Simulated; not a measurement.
Si vacancy + 3 H in silicon (start: the Si site; 3 H on the vacancy's neighbours; 64-site cell, 2×2×2 shifted sampling). Calculation: PBE, PAW (plane waves to 420 eV). Total energies of the localised charge states, counted from that of charge 0, and their image corrections (point charge with alignment); the host's valence-band maximum lies at 6.005 eV on the cells' energy zero and its gap is 0.61 eV.

| charge | moment (μB) | E − E(first) (eV) | correction (eV) |
|---|---|---|---|
| 0 | 1.0 | 0.000 | 0.000 |
| −1 | not spin-polarised | 6.266 | 0.247 |

### Question
Derive the transition levels above the valence-band maximum and say which of them are thermodynamic.

### Answer
A level is the Fermi energy at which two charges have equal formation energy: ε(q/q′) = [E(q′) + corr(q′) − E(q) − corr(q)] / (q − q′) − E_VBM.
ε(0/−1) = [(6.266 + 0.247) − (0.000 + 0.000)] / 1 − 6.005 = 0.51 eV
Thermodynamic levels at least 0.1 eV inside the gap: (0/−1) at 0.51 eV. They hold to tenths of an eV in this cell. Only the charges listed were compared. Charge +1 has its level within 0.1 eV of a band edge or past it. The geometries come from one start.
